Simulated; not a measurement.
Consider Mg2Sn (space group Fm-3m, No. 225; a = 6.8176 Å; relaxed with 0.1 eV smearing). Axes: x, y, z lie along the cube axes.

(Cell as relaxed with PBE.)

Levels (PAW): PBE (420 eV, spin-orbit coupling left out); PBEsol (420 eV, no spin-orbit coupling).

Each level relaxes its own structure.

```tsv
base	PBE	PBEsol
volume per atom	26.41 Å³	25.60 Å³
lattice parameter a	6.818 Å	6.747 Å
band gap	zero	zero
```

Perturbation: biaxial strain −1.95 %, plane normal [111], relaxed out of plane (Cartesian); in-plane vectors clamped, the third vector and the atoms free.

```tsv
quantity	PBE	PBEsol
volume per atom	25.65 Å³	…
mean in-plane stress (compression positive)	+1.9 GPa	…
energy relative to the base (free energy F)	+5.9 meV/atom	…
```

Problem. What does PBEsol give?

Solution. 
- volume per atom, PBEsol: 24.87 Å³
- mean in-plane stress (compression positive), PBEsol: +2.0 GPa
- energy relative to the base (free energy F), PBEsol: +6.1 meV/atom

PBE's volume per atom lies 0.78 Å³ above PBEsol's (3.1 %); PBE's in-plane stress lies 0.1 GPa below PBEsol's. Neither level is exact; PBEsol is the comparison here, not a measurement.

Stability against distortions was not tested.
